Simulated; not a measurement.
**Point defects in InCuS2**

Take a 16-atom supercell of InCuS$_{2}$ in the chalcopyrite structure (space group I-42d, No. 122) at its relaxed geometry as the base.

```
CELL_PARAMETERS angstrom
     -5.48323     5.48323     0.00000
      2.74161     2.74161     5.52189
      2.74161     2.74161    -5.52189
ATOMIC_POSITIONS crystal
  Cu 0.25000 0.50000 0.00000
  Cu 0.75000 0.00000 0.50000
  Cu 0.00000 0.00000 0.00000
  Cu 0.50000 0.50000 0.50000
  In 0.75000 0.50000 0.00000
  In 0.25000 0.00000 0.50000
  In 0.00000 0.50000 0.50000
  In 0.50000 0.00000 0.00000
  S  0.98354 0.10854 0.35854
  S  0.48354 0.60854 0.85854
  S  0.01646 0.64146 0.89146
  S  0.51646 0.14146 0.39146
  S  0.73354 0.64146 0.39146
  S  0.23354 0.14146 0.89146
  S  0.26646 0.60854 0.35854
  S  0.76646 0.10854 0.85854
```

One neutral defect a cell, atoms relaxed at fixed cell.

Computed with PBEsol/PAW, no spin-orbit coupling.

| variant | pressure | largest displacement of a host atom from its site in the perfect cell |
|---|---|---|
| perfect supercell | 0.0 GPa | – |
| O on a S site | -1.9 GPa | 0.50 Å |
| H interstitial (started 2.20 Å from the nearest host atom) | 0.6 GPa | 0.58 Å |
| B on a In site | -4.9 GPa | 0.66 Å |
| S on a In site (antisite), symmetric start | -0.6 GPa | 0.13 Å |
| S vacancy, symmetric start | -1.6 GPa | 0.63 Å |

The cell is small, so the values are those of an ordered compound at a high defect concentration; dilute-limit values will differ. A case with no gap was solved on a k-mesh chosen for an insulator, which is coarse for it. Defects with a symmetric start kept the site's symmetry and may sit on a saddle; the others started slightly shaken. No Hubbard U is applied and the magnetic state is the run's own (In4Cu4S7O not spin-polarised); other magnetic orders, which need larger cells, were not tried and can change the gap. All final runs are without spin polarisation.
